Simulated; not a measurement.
## PbSe: response to strain

The reference is PbSe in the rock salt structure (space group Fm-3m, No. 225).

```xyz
2
Lattice="0.0000 3.1089 3.1089 3.1089 0.0000 3.1089 3.1089 3.1089 0.0000" Properties=species:S:1:pos:R:3 pbc="T T T"
Se     0.0000     0.0000     0.0000
Pb     3.1089     3.1089     3.1089
```

Cartesian axes are those of the cell as printed.

Strains are applied to the cell and any free atomic positions relax; under biaxial strain the out-of-plane vector relaxes too.

The values are results of PBE/PAW, no spin-orbit coupling, not measurements.

Notes on the quantities. pressure: mean of the normal stresses, compression positive; energy relative to the base: free energy F.

```json
[
 {"case": "base", "band gap": "0.43 eV", "pressure": "-0.01 GPa", "energy relative to the base": "0 meV/atom"},
 {"case": "biaxial strain −1.56 %, plane normal [001], relaxed out of plane", "band gap": "0.34 eV", "pressure": "1.44 GPa", "energy relative to the base": "+6.0 meV/atom"},
 {"case": "isotropic strain +0.57 %", "band gap": "0.48 eV", "pressure": "-0.77 GPa", "energy relative to the base": "+1.3 meV/atom"},
 {"case": "uniaxial strain ε_yy = +2.99 %", "band gap": "0.50 eV", "pressure": "-1.19 GPa", "energy relative to the base": "+8.5 meV/atom"},
 {"case": "uniaxial strain ε_zz = −4.07 %", "band gap": "0.25 eV", "pressure": "2.38 GPa", "energy relative to the base": "+21 meV/atom"}
]
```

Spin-orbit coupling, missing from the scalar runs, can matter with Pb. Whether these cells are dynamically stable was not tested. A zero or small gap of PbSe under uniaxial strain ε_zz = −4.07 % can be the functional's error rather than a property of the material.
